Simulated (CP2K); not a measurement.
## Several settings converged on a (001) slab of PbTe (cut from a parent of space group no. 225; 4 atoms in the cell)

```
CELL_PARAMETERS angstrom
      4.55421     0.00000     0.00000
     -4.55421     4.55421     0.00000
      0.00000     0.00000    17.22031
ATOMIC_POSITIONS crystal
  Pb 0.00000 0.00000 0.59350
  Pb 0.00000 0.50000 0.40650
  Te 0.00000 0.50000 0.59350
  Te 0.00000 0.00000 0.40650
```

Base method: PBE, GPW, DZVP-MOLOPT-SR-GTH basis, GTH-PBE potentials (GTH_POTENTIALS) (CP2K).

Base settings: CUTOFF = 400 Ry; REL_CUTOFF = 60 Ry; SMEAR/METHOD = FERMI_DIRAC; ELECTRONIC_TEMPERATURE = 580.23 K; KPOINTS/SCHEME = MONKHORST-PACK 4 4 1; GAMMA_CENTERED = T; XC_FUNCTIONAL = PBE; Pb/BASIS_SET = DZVP-MOLOPT-SR-GTH-q4; Pb/POTENTIAL = GTH-PBE-q4; Te/BASIS_SET = DZVP-MOLOPT-SR-GTH-q6.

Core times come from one kind of shared machine, to one figure; runs under 30 s give none.

**The vacuum**

All runs have a single k-point along the surface normal. At small vacuum the slabs couple and the bands disperse along the normal, which one k-point can't sample. The large energy differences and gaps in the first rows are therefore mostly mesh error, not the binding between slabs.

The mesh stays at the base's, so the ladder's end is converged at best in this setting alone.

Only quantities that move along the ladder and can be compared are tabulated; forces are left out, as grid noise moves with the cell.

```tsv
vacuum between outermost atoms (Å)	free energy less the last step's (meV/atom)	gap on the mesh (eV)	core time / last (rough)
3.0	-860.48	2.124	0.3
4.0	-422.94	1.785	0.2
5.0	-127.00	1.583	–
6.0	-33.74	1.526	0.3
7.0	-8.53	1.472	0.2
8.0	-1.73	1.397	0.3
10.0	-0.03	1.370	0.3
12.0	0.00	1.369	0.5
14.0	0.00	1.369	0.4
17.0	-0.01	1.369	0.5
20.0	-0.01	1.369	0.6
25.0	-0.01	1.369	0.9
30.0	0.00	1.369	1
```

Smallest vacuum between outermost atoms (Å) that holds the gap on the mesh within 0.02 eV of the last step, with all finer ones: 10.0, at about 0.3 of the last step's time; the step before is off by 0.028 eV.

Smallest vacuum between outermost atoms (Å) that holds the free energy within 0.5 meV/atom of the last step, with all finer ones: 10.0, at about 0.3 of the last step's time; the step before is off by 1.7 meV/atom.

**The k-point mesh**

Moved along: GAMMA_CENTERED.

Only quantities that move along the ladder and can be compared are tabulated.

```csv
KPOINTS/SCHEME,free energy less the last step's (meV/atom),largest difference of a force vector from the last step's (eV/Å),gap on the mesh (eV)
MONKHORST-PACK 2 2 1,377.26,0.699,1.433
MONKHORST-PACK 3 3 1,-33.64,0.113,1.640
MONKHORST-PACK 4 4 1,4.36,0.053,1.369
MONKHORST-PACK 5 5 1,0.16,0.009,1.268
MONKHORST-PACK 6 6 1,-0.63,0.007,1.417
MONKHORST-PACK 8 8 1,0.09,0.004,1.338
MONKHORST-PACK 9 9 1,-0.07,0.002,1.179
MONKHORST-PACK 10 10 1,0.02,0.001,1.269
MONKHORST-PACK 12 12 1,-0.01,0.000,1.208
MONKHORST-PACK 14 14 1,0.00,0.000,1.195
MONKHORST-PACK 16 16 1,0.00,0.000,1.179
MONKHORST-PACK 19 19 1,0.00,0.000,1.205
```

Coarsest KPOINTS/SCHEME that holds the forces within 0.005 eV/Å of the last step, with all finer ones: MONKHORST-PACK 8 8 1; the step before is off by 0.007 eV/Å.

Coarsest KPOINTS/SCHEME that holds the free energy within 0.5 meV/atom of the last step, with all finer ones: MONKHORST-PACK 8 8 1; the step before is off by 0.63 meV/atom.

The gap on the mesh jumps up and down from mesh to mesh; it is no smooth measure of convergence.

**The depth of the slab**

Surface energy = (E_slab − N e_bulk)/2A, with e_bulk from the bulk crystal on its finest mesh (2457 k-points); errors per atom of slab and bulk, whose meshes differ, grow with N.

The mesh stays at the base's, so the ladder's end is converged at best in this setting alone.

Only quantities that move along the ladder and can be compared are tabulated; forces are left out, as grid noise moves with the cell.

| atoms | unrelaxed surface energy (J/m²) | gap on the mesh (eV) | core time / last (rough) |
|---|---|---|---|
| 4 | 0.187 | 1.369 | 0.3 |
| 8 | 0.207 | 1.173 | 0.3 |
| 12 | 0.207 | 1.011 | 1 |

Smallest size that holds the unrelaxed surface energy within 0.01 J/m² of the last step, with all finer ones: 8, at about 0.3 of the last step's time; the step before is off by 0.021 J/m².

Smallest size that holds the gap on the mesh within 0.1 eV: not settled: the last two steps still differ by 0.16 eV, over half the tolerance, so the ladder does not show it.

On the base run: the starting cell has typed, rounded lattice constants, without a prior relaxation at this level. The slab is cut from that crystal, and its faces are unrelaxed. Its lattice was rescaled by up to half a per cent. Spin-orbit coupling is off. Spin polarisation is off, though cut faces can carry moments; a gap of a slab can lie between surface states. Values carry the incompleteness of an atom-centred basis. Another mesh or the band path of this cell gives a smaller gap, so this value is not converged in the mesh.

Left out of this page: 1 run of the series outside the window shown, repeating another row's setting, or not comparable.
